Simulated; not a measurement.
The reference is GeTe (space group R3m, No. 160; a = 4.162 Å, c = 10.463 Å (hexagonal axes)).

One thing is altered: a hydrostatic pressure of 0.9 GPa.

Levels (PAW): PBEsol (420 eV, no spin-orbit coupling); HSE06+SOC (420 eV, with spin-orbit coupling).

The geometry is relaxed with PBEsol.

PBEsol lowest conduction level above the VBM at special points: L 0.43 eV; T 0.51 eV; H₂ 1.15 eV; Γ 3.28 eV

With HSE06+SOC at the same geometry, the lowest conduction level above the VBM at special points goes from L 0.43 eV; T 0.51 eV; H₂ 1.15 eV; Γ 3.28 eV to L 0.50 eV; T 0.51 eV; H₂ 1.35 eV; Γ 3.49 eV.

Single points use the geometry relaxed with PBEsol. HSE06 was sampled on its mesh, a few special points and the semilocal edge points, so its gap is an upper bound. The spin-orbit shifts are approximate. The levels and masses belong to the bands next to the band gap. Load acts through the strain it causes; cell and atoms are relaxed under it. Stability against distortions was not tested.
